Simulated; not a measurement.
Reference: monolayer PbI2, PBE, rigid bands (plane waves, PAW, scalar-relativistic); axes and stresses refer to this cell.

```xyz
3
Lattice="4.6699 0.0000 0.0000 -2.3349 4.0442 0.0000 0.0000 0.0000 19.7422" Properties=species:S:1:pos:R:3 pbc="T T T"
Pb     0.0000     0.0000     9.8711
I      0.0000     2.6962    11.7322
I      2.3349     1.3481     8.0100
```

The electron conductivity mass is 0.30 mₑ, the hole conductivity mass comes out as 1.53 mₑ and the band gap comes out as 2.52 eV.

```csv
Change,electron conductivity mass,hole conductivity mass,band gap
biaxial strain +1 %,0.30 mₑ,1.65 mₑ,2.48 eV
biaxial strain +2 %,0.31 mₑ,___,2.45 eV
biaxial strain +3 %,0.31 mₑ,1.85 mₑ,2.39 eV
biaxial strain +5 %,0.33 mₑ,1.71 mₑ,___
biaxial strain -1 %,0.29 mₑ,___,2.55 eV
biaxial strain -2 %,0.29 mₑ,1.36 mₑ,___
```

### Question
Fill in the missing entries.

### Answer

- biaxial strain +2 %, hole conductivity mass: 1.78 mₑ
- biaxial strain +5 %, band gap: 2.29 eV
- biaxial strain -1 %, hole conductivity mass: 1.44 mₑ
- biaxial strain -2 %, band gap: 2.59 eV

The +5 % row was run on a 6 × 6 × 1 k-mesh and all others on 12 × 12 × 1, so the drop in its hole mass may come partly from the mesh. Masses are for dilute carriers at 300 K, harmonic means over directions unless an axis is named. Spin-orbit coupling is left out unless a row names it; without it the gap and masses of crystals with these elements can be far off. The structure type is held under load, also where the real crystal would transform.
